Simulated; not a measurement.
The parent structure is PbTiO3 (space group P4mm, No. 99; a = 3.860 Å, c = 4.260 Å). Axes: x, y, z lie along a, b, c of the conventional cell.

Computed with PBEsol (PAW, no spin-orbit coupling).

Modification: the symmetric strain tensor [-0.0079 0.0048 0.0104; 0.0048 0.0181 -0.0076; 0.0104 -0.0076 -0.0020]; the atoms relax in the strained cell.

Problem. Predict the new energy relative to the base and valley order.

Solution. The energy increases by 4.1 meV/atom; the valley order (the lowest conduction-band minima on the path, energy above the VBM, named in the base's zone) comes out as Z (0, 0, 1/2) 1.71 eV; Γ 1.71 eV; X (1/2, 0, 0) 2.80 eV; X (0, 1/2, 0) 2.99 eV.

Spin-orbit coupling, missing from the scalar runs, can matter with Pb. The levels and masses belong to the bands next to the band gap. Stability against distortions was not tested. All final runs are without spin polarisation.
